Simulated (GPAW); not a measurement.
A self-consistent single point of KCl (Fm-3m, 2 atoms in the cell) with GPAW

Method: PBEsol, GPAW PAW datasets PBEsol (made by gpaw-setup) (plane waves; GPAW).

Input:

```python
from ase import Atoms
from ase.units import GPa
from gpaw import GPAW

atoms = Atoms(['K', 'Cl'],
              cell=[[0.000000, 3.141870, 3.141870],
                    [3.141870, 0.000000, 3.141870],
                    [3.141870, 3.141870, 0.000000]],
              positions=[[0.000000, 0.000000, 0.000000],
                         [3.141870, 3.141870, 3.141870]],
              pbc=True)

calc = GPAW(mode={'name': 'pw', 'ecut': 550},
            xc='PBEsol',
            kpts=(5, 5, 5),
            occupations={'name': 'fermi-dirac', 'width': 0.01},
            nbands=-8,
            convergence={'density': 1e-05, 'energy': 1e-05, 'bands': -6},
            symmetry={'symmorphic': False, 'tolerance': 0.0005},
            maxiter=100)

atoms.calc = calc

energy = atoms.get_potential_energy()
print('Energy (eV):', round(energy, 6))
forces = atoms.get_forces()
print('Forces (eV/Ang):')
print(forces.round(5))
stress = atoms.get_stress()
print('Stress (GPa, Voigt):', (stress / GPa).round(4))
```

Log, with long lists cut:

```
Input parameters:
  convergence: {bands: -6,
                density: 1e-05,
                energy: 1e-05}
  kpts: [5 5 5]
  maxiter: 100
  mode: {ecut: 550,
         name: pw}
  nbands: -8
  occupations: {name: fermi-dirac,
                width: 0.01}
  symmetry: {symmorphic: False,
             tolerance: 0.0005}
  xc: PBEsol

species:
  K:
    name: Potassium
    Z: 19.0
    valence: 9
    core: 10
    charge: 0.0
    file: K.PBEsol.gz

    # Using partial waves for K as LCAO basis

  Cl:
    name: Chlorine
    Z: 17.0
    valence: 7
    core: 10
    charge: 0.0
    file: Cl.PBEsol.gz

    # Using partial waves for Cl as LCAO basis

Reference energy: -28896.529748  # eV

Spin-paired calculation

Convergence criteria:
 Maximum [total energy] change in last 3 cyles: 1e-05 eV / valence electron
 Maximum integral of absolute [dens]ity change: 1e-05 electrons / valence electron
 Maximum integral of absolute [eigenst]ate change: 4e-08 eV^2 / valence electron
 Maximum number of scf [iter]ations: 100

Symmetries present (total): 48
Symmetries with fractional translations: 0
125 k-points: 5 x 5 x 5 Monkhorst-Pack grid
10 k-points in the irreducible part of the Brillouin zone
       k-points in crystal coordinates                weights
   0:     0.00000000    0.00000000    0.00000000          1/125
   1:     0.20000000    0.20000000    0.00000000          6/125
   2:     0.20000000    0.20000000    0.20000000          8/125
   [... 7 lines left out ...]

Wave functions: Plane wave expansion
  Cutoff energy: 550.000 eV
  Number of coefficients (min, max): 1780, 1849
  Pulay-stress correction: 0.000000 eV/Ang^3 (de/decut=0.000000)

Occupation numbers: Fermi-Dirac:
  width: 0.0100  # eV

Eigensolver

Densities:
  Coarse grid: 25*25*25 grid
  Fine grid: 50*50*50 grid
  Total Charge: 0.000000

Density mixing:
  Method: separate
  Backend: pulay
  Linear mixing parameter: 0.05
  old densities: 5
  Damping of long wavelength oscillations: 50

Hamiltonian:
  XC and Coulomb potentials evaluated on a 50*50*50 grid
  External potential:
    NoExternalPotential

XC parameters: PBEsol with 2 nearest neighbor stencil

Number of atoms: 2
Number of atomic orbitals: 9
Number of bands in calculation: 16
Number of valence electrons: 16
Bands to converge: 10

Density initialized from atomic densities
  9 bands from LCAO basis set
  7 bands from random numbers

Atomic positions and initial magnetic moments

Positions:
   0 K      0.000000    0.000000    0.000000    ( 0.0000,  0.0000,  0.0000)
   1 Cl     3.141870    3.141870    3.141870    ( 0.0000,  0.0000,  0.0000)

Unit cell:
           periodic     x           y           z      points  spacing
  1. axis:    yes    0.000000    3.141870    3.141870    25     0.1451
  2. axis:    yes    3.141870    0.000000    3.141870    25     0.1451
  3. axis:    yes    3.141870    3.141870    0.000000    25     0.1451

  Lengths:   4.443275   4.443275   4.443275
  Angles:   60.000000  60.000000  60.000000

Effective grid spacing dv^(1/3) = 0.1583

     iter     time        total  log10-change:
                         energy   eigst   dens
iter:   1 --:--:--    -7.350804   +1.33
iter:   2 --:--:--    -7.320532   +0.35  -1.34
iter:   3 --:--:--    -7.175149   -0.58  -1.37
iter:   4 --:--:--    -7.176127   -1.46  -1.59
iter:   5 --:--:--    -7.193047   -1.76  -1.60
iter:   6 --:--:--    -7.185522   -2.41  -2.10
iter:   7 --:--:--    -7.185467   -3.35  -2.54
iter:   8 --:--:--    -7.185392c  -4.03  -3.07
iter:   9 --:--:--    -7.185393c  -4.37  -3.16
iter:  10 --:--:--    -7.185390c  -5.18  -3.33
iter:  11 --:--:--    -7.185390c  -6.05  -4.17
iter:  12 --:--:--    -7.185390c  -6.76  -4.26
iter:  13 --:--:--    -7.185391c  -6.87  -4.13
iter:  14 --:--:--    -7.185391c  -7.43c -4.46
iter:  15 --:--:--    -7.185391c  -7.24  -4.59
iter:  16 --:--:--    -7.185391c  -8.15c -5.07c

Converged after 16 iterations.

Dipole moment: (0.000000, 0.000000, 0.000000) |e|*Ang

Energy contributions relative to reference atoms: (reference = -28896.529748)

Kinetic:         +2.551828
Potential:       -2.108160
External:        +0.000000
XC:              -6.959067
Entropy (-ST):   -0.000000
Local:           -0.669992
SIC:             +0.000000
--------------------------
Free energy:     -7.185391
Extrapolated:    -7.185391

Showing only first 2 kpts
 Kpt  Band  Eigenvalues  Occupancy
  0     6     -0.37090    2.00000
  0     7     -0.37090    2.00000
  0     8      4.67255    0.00000
  0     9      7.90213    0.00000

  1     6     -0.46757    2.00000
  1     7     -0.46757    2.00000
  1     8      5.72116    0.00000
  1     9      7.03340    0.00000

Fermi level: 1.55461

Gap: 5.043 eV
Transition (v -> c):
  (s=0, k=0, n=7, [0.00, 0.00, 0.00]) -> (s=0, k=0, n=8, [0.00, 0.00, 0.00])
No difference between direct/indirect transitions
Energy (eV): -7.185391

Forces in eV/Ang:
  0 K    -0.00000    0.00000    0.00000
  1 Cl    0.00000   -0.00000    0.00000

Stress tensor:
     0.002926     0.000000     0.000000
     0.000000     0.002926    -0.000000
     0.000000    -0.000000     0.002926
Stress (GPa, Voigt): [ 0.4688  0.4688  0.4688 -0.      0.      0.    ]
```

The run converged in 16 iterations. GPAW prints stress with tension positive.

The starting cell comes from a database of computed structures (which also holds hypothetical and non-ambient phases and stackings), without a prior relaxation at this level.
